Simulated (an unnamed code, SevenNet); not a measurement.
Voigt–Reuss–Hill bulk modulus (GPa) of solids drawn from the class of silicides and borides, at two levels: the machine-learned potential SevenNet-0 (trained on PBE and PBE+U data), and PBE (unnamed code, plane waves, PAW).

| solid | SevenNet-0 | PBE | shift (%) |
|---|---|---|---|
| AlB2-type TiB₂ | 259 | 253 | -2.3 |
| AlB2-type HfB₂ | 234 | 249 | +6.4 |
| AlB2-type MgB₂ | 143 | 148 | +3.5 |
| AlB2-type ZrB₂ | 229 | 238 | +3.9 |
| C11b MoSi₂ | 195 | 205 | +5.1 |
| C11b WSi₂ | 217 | 218 | +0.5 |

The shifts run from -2.3 % to +6.4 %, with a median of +3.7 %.

Over all 6 rows PBE is the larger in 5.

The unnamed code's runs of these crystals have no spin polarisation.

Spin–orbit coupling is left out, also for the solids with elements from indium on (AlB2-type HfB2, C11b WSi2); its size isn't shown.

Each level is taken at its own relaxed cell. The unnamed code's density-functional and Hartree–Fock values are scalar-relativistic unless marked +SOC, with PAW data made under PBE.
